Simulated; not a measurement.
```yaml
crystal:
  lattice:
    - [4.02643, 0.00000, 0.00000]
    - [0.00000, 4.02643, 0.00000]
    - [0.00000, 0.00000, 33.20101]
  atoms:
    - { symbol: Sr, position: [0.00000, 0.00000, 0.99868] }
    - { symbol: O, position: [0.50000, 0.50000, 0.99890] }
    - { symbol: Zr, position: [0.50000, 0.50000, 0.06318] }
    - { symbol: O, position: [0.50000, 0.00000, 0.06318] }
    - { symbol: O, position: [0.00000, 0.50000, 0.06318] }
    - { symbol: Sr, position: [0.00000, 0.00000, 0.12679] }
    - { symbol: O, position: [0.50000, 0.50000, 0.12694] }
    - { symbol: Zr, position: [0.50000, 0.50000, 0.19095] }
    - { symbol: O, position: [0.50000, 0.00000, 0.19094] }
    - { symbol: O, position: [0.00000, 0.50000, 0.19094] }
    - { symbol: Sr, position: [0.00000, 0.00000, 0.25491] }
    - { symbol: O, position: [0.50000, 0.50000, 0.25491] }
    - { symbol: Zr, position: [0.50000, 0.50000, 0.31887] }
    - { symbol: O, position: [0.50000, 0.00000, 0.31888] }
    - { symbol: O, position: [0.00000, 0.50000, 0.31888] }
    - { symbol: Sr, position: [0.00000, 0.00000, 0.38303] }
    - { symbol: O, position: [0.50000, 0.50000, 0.38288] }
    - { symbol: Zr, position: [0.50000, 0.50000, 0.44664] }
    - { symbol: O, position: [0.50000, 0.00000, 0.44665] }
    - { symbol: O, position: [0.00000, 0.50000, 0.44665] }
    - { symbol: Sr, position: [0.00000, 0.00000, 0.51114] }
    - { symbol: O, position: [0.50000, 0.50000, 0.51092] }
    - { symbol: Nb, position: [0.50000, 0.50000, 0.57302] }
    - { symbol: O, position: [0.50000, 0.00000, 0.56826] }
    - { symbol: O, position: [0.00000, 0.50000, 0.56826] }
    - { symbol: K, position: [0.00000, 0.00000, 0.63432] }
    - { symbol: O, position: [0.50000, 0.50000, 0.63093] }
    - { symbol: Nb, position: [0.50000, 0.50000, 0.69499] }
    - { symbol: O, position: [0.50000, 0.00000, 0.69351] }
    - { symbol: O, position: [0.00000, 0.50000, 0.69351] }
    - { symbol: K, position: [0.00000, 0.00000, 0.75491] }
    - { symbol: O, position: [0.50000, 0.50000, 0.75491] }
    - { symbol: Nb, position: [0.50000, 0.50000, 0.81483] }
    - { symbol: O, position: [0.50000, 0.00000, 0.81631] }
    - { symbol: O, position: [0.00000, 0.50000, 0.81631] }
    - { symbol: K, position: [0.00000, 0.00000, 0.87550] }
    - { symbol: O, position: [0.50000, 0.50000, 0.87889] }
    - { symbol: Nb, position: [0.50000, 0.50000, 0.93680] }
    - { symbol: O, position: [0.50000, 0.00000, 0.94156] }
    - { symbol: O, position: [0.00000, 0.50000, 0.94156] }
```

Level of theory: PBE (plane waves to 420 eV, PAW). Spin–orbit coupling is left out; the runs are not spin-polarised. Its k-point mesh 9×9×1, Fermi–Dirac width 0.05 eV.

**Question.** This cell holds two materials in layers. Name them, and give its gap.

**Answer.** A (001) superlattice of 4 unit cells of SrZrO3 and 4 of KNbO3 (both in the cubic perovskite type), in-plane lattice that of KNbO3; the first cation plane of KNbO3 is replaced by that of SrZrO3, so both interfaces are alike; the cell holds Sr5O24Zr4Nb4K3 (SrZrO3 and KNbO3 held in this type, which need not be the stable form; untilted and non-polar, as the cell's symmetry holds it, where a distortion can lie lower).
- strain of bulk SrZrO3 held on this lattice, in plane and along the normal: -3.49 %, then +1.84 %
- PBE gap of the superlattice by band count: none; it is metallic, since the SrO plane in place of a KO plane brings one electron per cell more than the filled valence bands hold (doping by the interfaces, not a closed gap of either material)
- band offsets: not given, since the middle of a layer isn't like its bulk (the averaged potential bends, or planes rumple or pair)
